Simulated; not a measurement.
A set of related cells and their work function (top / bottom face where they differ).

Cell A: a sheet of composition Cd2 laid out as a (0001) plane of Cd (hcp, P6₃/mmc), 2 atoms, hexagonal cell of 3.02 Å (7.9 Å²), symmetry P-3m1, 2.9 Å thick under 16 Å of vacuum, in-plane vectors held at the crystal's; planes from bottom to top: Cd × 2; all atoms within 0.5 Å of the crystal's sites, so no reconstruction; a model cell; spin state with PBE: run without spin, k-point mesh 18×18×1.
```
Cd
1.0
    3.02334     0.00000     0.00000
    1.51167     2.61829     0.00000
    0.00000     0.00000    18.89622
Cd
2
Cartesian
  3.02334   1.74552   8.00000
  0.00000   0.00000  10.89622
```

Cell B: a slab of Cd (hcp, P6₃/mmc) cut along (0001), 4 atoms, hexagonal cell of 3.02 Å (7.9 Å²), symmetry P-3m1, 8.5 Å thick under 16 Å of vacuum, in-plane vectors held at the crystal's; planes from bottom to top: Cd × 4; all atoms within 0.5 Å of the crystal's sites, so no reconstruction; spin state with PBE: run without spin, k-point mesh 18×18×1.
```
Cd
1.0
    3.02334     0.00000     0.00000
    1.51167     2.61829     0.00000
    0.00000     0.00000    24.68865
Cd
4
Direct
  0.66667   0.66667   0.32797
  0.00000   0.00000   0.44360
  0.66667   0.66667   0.55640
  0.00000   0.00000   0.67203
```

Cell C: a slab of Cd (hcp, P6₃/mmc) cut along (0001), 8 atoms, hexagonal cell of 3.02 Å (7.9 Å²), symmetry P-3m1, 20.2 Å thick under 16 Å of vacuum, in-plane vectors held at the crystal's; planes from bottom to top: Cd × 8; all atoms within 0.5 Å of the crystal's sites, so no reconstruction; spin state with PBE: run without spin, k-point mesh 18×18×1.
```
CELL_PARAMETERS angstrom
      3.02334     0.00000     0.00000
      1.51167     2.61829     0.00000
      0.00000     0.00000    36.27352
ATOMIC_POSITIONS crystal
  Cd 0.66667 0.66667 0.22215
  Cd 0.00000 0.00000 0.30154
  Cd 0.66667 0.66667 0.38006
  Cd 0.00000 0.00000 0.45984
  Cd 0.66667 0.66667 0.54016
  Cd 0.00000 0.00000 0.61994
  Cd 0.66667 0.66667 0.69846
  Cd 0.00000 0.00000 0.77785
```

Plane-wave PAW calculations with the program, its default PAW set, cutoff 500 eV. The structures are at rest with PBE, within the held lattices; other levels are single points on them. Neutral cells; Fermi-Dirac smearing of at most 0.10 eV in the solids, energies taken to zero width. The lattices are those relaxed with PBE or held as stated, so at other levels the solids can be strained. The structures are the rest points that the relaxations reached, not proven lowest. Values are for these cell sizes. Spin-orbit coupling is left out. A dispersion term ran beside these levels; it doesn't touch the electrons. Vacuum level less Fermi level; the slabs are metallic.

Problem. Give the work function (top / bottom face where they differ) (eV) at the level r2SCAN, cell by cell.

Solution. 
```
system  r2SCAN
------  ------
A         4.00
B         3.85
C         3.83
```

With r2SCAN the top face's value is lowest for C and highest for A.
